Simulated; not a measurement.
The reference is GaN in the wurtzite structure (space group P6_3mc, No. 186; a = 3.183 Å, c = 5.184 Å). Axes: x lies along a and z along c of the hexagonal cell.

Computed with plane-wave PAW DFT at the r2SCAN level (unnamed code 500 eV), no spin-orbit coupling, earlier PAW set.

Base values:

```
Property                            Result
-----------------------------  -----------
Width of the top valence band      2.85 eV
Gap character                  direct at Γ
```

It is then changed as follows: biaxial strain −1.74 %, plane normal [001], relaxed out of plane (Cartesian); in-plane vectors clamped, the third vector and the atoms free.

Problem. What happens to the out-of-plane strain, width of the top valence band and gap character?

Solution. The out-of-plane strain is +0.83 %; the width of the top valence band increases by 0.19 eV to 3.04 eV; the gap character stays direct at Γ.

No phonon test of stability was made.
